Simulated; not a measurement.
```yaml
crystal:
  lattice:
    - [4.38166, 0.00000, 0.00000]
    - [0.00000, 6.19481, 0.00000]
    - [0.00000, 0.00000, 30.98411]
  atoms:
    - { symbol: Cd, position: [0.00000, 0.99751, 0.00015] }
    - { symbol: Se, position: [0.50000, 0.24628, 0.00020] }
    - { symbol: Cd, position: [0.50000, 0.49689, 0.07086] }
    - { symbol: Se, position: [0.00000, 0.74665, 0.07070] }
    - { symbol: Cd, position: [0.00000, 0.99658, 0.14152] }
    - { symbol: Se, position: [0.50000, 0.24654, 0.14153] }
    - { symbol: Cd, position: [0.50000, 0.49668, 0.21225] }
    - { symbol: Se, position: [0.00000, 0.74664, 0.21225] }
    - { symbol: Cd, position: [0.00000, 0.99658, 0.28299] }
    - { symbol: Se, position: [0.50000, 0.24654, 0.28298] }
    - { symbol: Cd, position: [0.50000, 0.49689, 0.35365] }
    - { symbol: Se, position: [0.00000, 0.74665, 0.35380] }
    - { symbol: Cd, position: [0.00000, 0.99751, 0.42436] }
    - { symbol: Se, position: [0.50000, 0.24628, 0.42430] }
    - { symbol: Hg, position: [0.50000, 0.49927, 0.49549] }
    - { symbol: Se, position: [0.00000, 0.75379, 0.49600] }
    - { symbol: Hg, position: [0.00000, 0.00170, 0.56787] }
    - { symbol: Se, position: [0.50000, 0.25536, 0.56809] }
    - { symbol: Hg, position: [0.50000, 0.50219, 0.64004] }
    - { symbol: Se, position: [0.00000, 0.75624, 0.64016] }
    - { symbol: Hg, position: [0.00000, 0.00223, 0.71225] }
    - { symbol: Se, position: [0.50000, 0.25645, 0.71225] }
    - { symbol: Hg, position: [0.50000, 0.50219, 0.78446] }
    - { symbol: Se, position: [0.00000, 0.75624, 0.78434] }
    - { symbol: Hg, position: [0.00000, 0.00170, 0.85664] }
    - { symbol: Se, position: [0.50000, 0.25536, 0.85641] }
    - { symbol: Hg, position: [0.50000, 0.49927, 0.92901] }
    - { symbol: Se, position: [0.00000, 0.75379, 0.92851] }
```

Levels used, each named beside its values: PBE (plane waves to 420 eV, PAW); HSE06 (plane waves to 420 eV, PAW); HSE06 with spin-orbit coupling (plane waves to 420 eV, PAW). Geometries and values that name no level are of the first. Values not marked SOC have no spin–orbit coupling. Its k-point mesh 7×5×1, Fermi–Dirac width 0.01 eV. HSE06 ran on meshes of its own (4×3×1, 5×3×5, 4×3×4); its edges and gaps are taken over the mesh and over extra points off it, mostly where PBE has its edges.

Q: This cell holds two materials in layers. Name them, and give its gap and band alignment.

A: A (110) superlattice of 7 layers of CdSe and 7 of HgSe (both in the zinc blende type), in-plane lattice that of CdSe; the cell holds Cd7Se14Hg7 (CdSe held in this type, which need not be the stable form). Offsets are the edge of HgSe less that of CdSe.
strain of bulk HgSe held on this lattice, in plane and along the normal: -1.02 and -1.05 %, then +0.99 %
PBE gap of the superlattice over the mesh and listed points off it: under 0.05 eV, a closing that PBE's small gaps can cause
HSE06 gap of the superlattice over the mesh and listed points off it: 0.25 eV
HSE06+SOC gap of the superlattice over the mesh and listed points off it: 0.16 eV
valence offset with the HSE06 line-up: +0.61 eV
valence offset (HSE06+SOC): +0.63 eV
